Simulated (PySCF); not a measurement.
PySCF 2.14.0, B3LYP/def2-svp: [SiH3][Si]1([SiH3])C=C[SiH2]O1, 17 atoms. The geometry is a generated start, not checked to be a minimum at this level.

* **task**: energy
* **method**: b3lyp
* **basis**: def2-svp
* **mol.max_memory**: 7000 MB
* **mf.init_guess**: minao (default)
* **mf.DIIS**: CDIIS (default)
* **mf.diis_space**: 8 (default)
* **mf.conv_tol**: 1e-09 (default)
* **mf.grids.level**: 3 (default)
* **basis functions (reference run)**: 164
* **grid points (reference run)**: 217120

```xyz
17

Si    -1.0066     2.0934    -0.9932
Si    -0.3719     0.0825    -0.1139
Si    -2.2147    -0.9719     0.7298
C      1.0024     0.2684     1.1804
C      2.1507    -0.3660     0.8568
Si     2.1177    -1.2849    -0.8013
O      0.5017    -0.8918    -1.2348
H      0.1602     2.8167    -1.5676
H     -1.6032     2.9535     0.0637
H     -2.0187     1.9122    -2.0678
H     -2.8282    -0.1535     1.8100
H     -1.8547    -2.2955     1.3067
H     -3.2394    -1.1862    -0.3266
H      0.8303     0.8426     2.0813
H      3.0531    -0.3875     1.4511
H      2.2544    -2.7468    -0.6079
H      3.0669    -0.6851    -1.7668
```
Charge 0, spin multiplicity 1.

The reference run uses exact four-centre integrals. Single runs; times are not shown.

Settings tried, all else as in the reference:
- density fitting, auxbasis = autoaux
- COSX exchange (sgx_fit, pjs) with fitted J, mf.with_df.grids_level_i = 1, mf.with_df.grids_level_f = 2 (default)
- COSX exchange (sgx_fit, pjs) with fitted J, mf.with_df.grids_level_i = 1, mf.with_df.grids_level_f = 4
- density fitting
- COSX exchange (sgx_fit, pjs) with fitted J, mf.with_df.grids_level_i = 1, mf.with_df.grids_level_f = 3
- density fitting, auxbasis = def2-universal-jfit
- COSX exchange (sgx_fit, pjs) with fitted J, mf.with_df.grids_level_i = 1, mf.with_df.grids_level_f = 1
- density fitting of J alone, exact K

Q: Which settings reproduce the reference to 1.0 meV/atom in energy?

A: Within it: density fitting, auxbasis = autoaux; density fitting; COSX exchange (sgx_fit, pjs) with fitted J, mf.with_df.grids_level_i = 1, mf.with_df.grids_level_f = 2 (default); COSX exchange (sgx_fit, pjs) with fitted J, mf.with_df.grids_level_i = 1, mf.with_df.grids_level_f = 4; density fitting of J alone, exact K; COSX exchange (sgx_fit, pjs) with fitted J, mf.with_df.grids_level_i = 1, mf.with_df.grids_level_f = 3; COSX exchange (sgx_fit, pjs) with fitted J, mf.with_df.grids_level_i = 1, mf.with_df.grids_level_f = 1. Outside: density fitting, auxbasis = def2-universal-jfit.

```
setting                                                                                                           energy against the reference
----------------------------------------------------------------------------------------------------------------  ----------------------------
density fitting, auxbasis = autoaux                                                                                             −0.16 meV/atom
density fitting                                                                                                                 −0.25 meV/atom
COSX exchange (sgx_fit, pjs) with fitted J, mf.with_df.grids_level_i = 1, mf.with_df.grids_level_f = 2 (default)                −0.34 meV/atom
COSX exchange (sgx_fit, pjs) with fitted J, mf.with_df.grids_level_i = 1, mf.with_df.grids_level_f = 4                          −0.36 meV/atom
density fitting of J alone, exact K                                                                                             −0.36 meV/atom
COSX exchange (sgx_fit, pjs) with fitted J, mf.with_df.grids_level_i = 1, mf.with_df.grids_level_f = 3                          −0.36 meV/atom
COSX exchange (sgx_fit, pjs) with fitted J, mf.with_df.grids_level_i = 1, mf.with_df.grids_level_f = 1                          −0.36 meV/atom
density fitting, auxbasis = def2-universal-jfit                                                                                 +2200 meV/atom
```

Total energies are compared; such shifts often cancel in part in energy differences. sgx_fit (COSX, pjs=True) fits J as well, so its difference is the sum of the grid's shift in exchange and the fit's in Coulomb. def2-universal-jfit is made for Coulomb alone and misses functions that exchange needs. Also tried and not ranked: density fitting, auxbasis = def2-universal-jkfit (same energy as a listed run). The tolerance is a choice made for this comparison.
